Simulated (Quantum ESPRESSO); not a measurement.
# Worked example: self-consistent single point of ZnGeAs2 (P-4m2, 4 atoms in the cell) in Quantum ESPRESSO

Level of theory: PBEsol, PSlibrary ultrasoft (PBE) pseudopotentials (plane waves; Quantum ESPRESSO).

This input was run:

```fortran
&CONTROL
 calculation = 'scf'
 prefix = 'zngeas2'
 outdir = './tmp'
 pseudo_dir = './'
 tprnfor = .true.
 tstress = .true.
/
&SYSTEM
 ibrav = 0
 nat = 4
 ntyp = 3
 ecutwfc = 50
 ecutrho = 300
 occupations = 'smearing'
 smearing = 'gaussian'
 degauss = 0.0073499
 input_dft = 'pbesol'
/
&ELECTRONS
 conv_thr = 1.0d-10
 mixing_beta = 0.4
/
ATOMIC_SPECIES
Zn    65.3800  Zn.pbe-dn-rrkjus_psl.1.0.0.UPF
Ge    72.6300  Ge.pbe-n-rrkjus_psl.1.0.0.UPF
As    74.9216  As.pbe-n-rrkjus_psl.1.0.0.UPF
ATOMIC_POSITIONS {crystal}
Zn    0.500000000    0.500000000    0.000000000
Ge    0.000000000    0.000000000    0.500000000
As    0.500000000    0.000000000    0.757500000
As    0.000000000    0.500000000    0.242500000
K_POINTS {automatic}
8 8 6  0 0 0
CELL_PARAMETERS {angstrom}
   4.045540000     0.000000000     0.000000000
   0.000000000     4.045540000     0.000000000
   0.000000000     0.000000000     5.751650000
```

Output, abridged:

```
     file Zn.pbe-dn-rrkjus_psl.1.0.0.UPF: wavefunction(s)  3D renormalized

     Message from routine setup:
     using ibrav=0 with symmetry is DISCOURAGED, use correct ibrav instead
     G-vector sticks info
     --------------------
     sticks:   dense  smooth     PW     G-vecs:    dense   smooth      PW
     Sum        1389     941    277                55711    30317    4903

     bravais-lattice index     =            0
     lattice parameter (alat)  =       7.6450  a.u.
     unit-cell volume          =     635.2462 (a.u.)^3
     number of atoms/cell      =            4
     number of atomic types    =            3
     number of electrons       =        26.00
     number of Kohn-Sham states=           17
     kinetic-energy cutoff     =      50.0000  Ry
     charge density cutoff     =     300.0000  Ry
     scf convergence threshold =      1.0E-10
     mixing beta               =       0.4000
     number of iterations used =            8  plain     mixing
     Exchange-correlation= PBESOL
                           (   1   4  10   8   0   0   0)

     crystal axes: (cart. coord. in units of alat)
               a(1) = (   1.000000   0.000000   0.000000 )
               a(2) = (   0.000000   1.000000   0.000000 )
               a(3) = (   0.000000   0.000000   1.421726 )

     reciprocal axes: (cart. coord. in units 2 pi/alat)
               b(1) = (  1.000000  0.000000  0.000000 )
               b(2) = (  0.000000  1.000000  0.000000 )
               b(3) = (  0.000000  0.000000  0.703370 )

     ./Zn.pbe-dn-rrkjus_psl.1.0.0.UPF
     Pseudo is Ultrasoft + core correction, Zval = 12.0
     Using radial grid of 1201 points,  6 beta functions with:
     Q(r) pseudized with 0 coefficients

     ./Ge.pbe-n-rrkjus_psl.1.0.0.UPF
     Pseudo is Ultrasoft + core correction, Zval =  4.0
     Using radial grid of 1207 points,  4 beta functions with:
     Q(r) pseudized with 0 coefficients

     ./As.pbe-n-rrkjus_psl.1.0.0.UPF
     Pseudo is Ultrasoft + core correction, Zval =  5.0
     Using radial grid of 1209 points,  4 beta functions with:
     Q(r) pseudized with 0 coefficients

     atomic species   valence    mass     pseudopotential
     Zn               12.00    65.38000     Zn( 1.00)
     Ge                4.00    72.63000     Ge( 1.00)
     As                5.00    74.92160     As( 1.00)

      8 Sym. Ops. (no inversion) found

   Cartesian axes

     site n.     atom                  positions (alat units)
         1        Zn     tau(   1) = (   0.5000000   0.5000000   0.0000000  )
         2        Ge     tau(   2) = (   0.0000000   0.0000000   0.7108631  )
         3        As     tau(   3) = (   0.5000000   0.0000000   1.0769576  )
         4        As     tau(   4) = (   0.0000000   0.5000000   0.3447686  )

     number of k points=    60  Gaussian smearing, width (Ry)=  0.0073
                       cart. coord. in units 2pi/alat
        k(    1) = (   0.0000000   0.0000000   0.0000000), wk =   0.0052083
        k(    2) = (   0.0000000   0.0000000   0.1172284), wk =   0.0104167
        k(    3) = (   0.0000000   0.0000000   0.2344568), wk =   0.0104167
   [... 57 lines left out ...]

     Dense  grid:    55711 G-vectors     FFT dimensions: (  45,  45,  60)

     Smooth grid:    30317 G-vectors     FFT dimensions: (  36,  36,  50)

     Initial potential from superposition of free atoms

     starting charge      25.9952, renormalised to      26.0000

     Self-consistent Calculation

     iteration #  1     ecut=    50.00 Ry     beta= 0.40
     Davidson diagonalization with overlap
     ethr =  1.00E-02,  avg # of iterations =  2.8

     Threshold (ethr) on eigenvalues was too large:
     Diagonalizing with lowered threshold

     Davidson diagonalization with overlap
     ethr =  2.89E-04,  avg # of iterations =  2.8

     total energy              =    -200.27849877 Ry
     estimated scf accuracy    <       0.07848251 Ry

     iteration #  2     ecut=    50.00 Ry     beta= 0.40
     Davidson diagonalization with overlap
     ethr =  3.02E-04,  avg # of iterations =  2.0

     total energy              =    -200.28510516 Ry
     estimated scf accuracy    <       0.01689919 Ry

     iteration #  3     ecut=    50.00 Ry     beta= 0.40
     Davidson diagonalization with overlap
     ethr =  6.50E-05,  avg # of iterations =  3.1

     total energy              =    -200.28567307 Ry
     estimated scf accuracy    <       0.00425624 Ry

   [... 7 blocks of this kind left out ...]

     iteration # 11     ecut=    50.00 Ry     beta= 0.40
     Davidson diagonalization with overlap
     ethr =  9.29E-13,  avg # of iterations =  4.4

     total energy              =    -200.28589384 Ry
     estimated scf accuracy    <          1.5E-10 Ry

     iteration # 12     ecut=    50.00 Ry     beta= 0.40
     Davidson diagonalization with overlap
     ethr =  5.77E-13,  avg # of iterations =  2.0

     End of self-consistent calculation

          k = 0.0000 0.0000 0.0000 (  3785 PWs)   bands (ev):

    -7.3345  -5.0887  -1.8988  -1.3151  -1.3151  -1.2105  -1.1276  -1.0153
     2.6061   2.6061   5.0085   5.4076   5.6600   5.6600   6.4624   7.7631
     8.7535

          k = 0.0000 0.0000 0.1172 (  3797 PWs)   bands (ev):

    -7.2591  -5.2994  -1.8535  -1.3188  -1.3188  -1.2041  -1.1275  -0.7308
     2.7001   2.7001   3.9922   5.3359   5.3359   6.0225   6.6479   8.1416
     9.1546

   [... 58 blocks of this kind left out ...]

     the Fermi energy is     5.6131 ev

!    total energy              =    -200.28589384 Ry
     estimated scf accuracy    <          3.8E-11 Ry
     smearing contrib. (-TS)   =      -0.00009133 Ry
     internal energy E=F+TS    =    -200.28580251 Ry

     The total energy is F=E-TS. E is the sum of the following terms:
     one-electron contribution =    -103.54025668 Ry
     hartree contribution      =      72.40810342 Ry
     xc contribution           =     -75.86804127 Ry
     ewald contribution        =     -93.28560797 Ry

     convergence has been achieved in  12 iterations

     Forces acting on atoms (cartesian axes, Ry/au):

     atom    1 type  1   force =     0.00000000    0.00000000    0.00000000
     atom    2 type  2   force =     0.00000000    0.00000000    0.00000000
     atom    3 type  3   force =     0.00000000    0.00000000    0.00382964
     atom    4 type  3   force =     0.00000000    0.00000000   -0.00382964

     Total force =     0.005416     Total SCF correction =     0.000008

          total   stress  (Ry/bohr**3)                   (kbar)     P=      -30.86
  -0.00020898   0.00000000   0.00000000          -30.74        0.00        0.00
   0.00000000  -0.00020898   0.00000000            0.00      -30.74        0.00
   0.00000000   0.00000000  -0.00021141            0.00        0.00      -31.10

   JOB DONE.
```

The run converged in 12 iterations.

The starting cell comes from a database of computed structures (which also holds hypothetical and non-ambient phases and stackings), without a prior relaxation at this level. With a pressure of about -3 GPa the cell is away from its equilibrium volume at this level. The run gives no clean gap (levels at the Fermi energy touch, overlap or are partly filled at this smearing), which alone does not show that the compound is a metal.

Cost on one core of a shared machine: roughly 70 s.
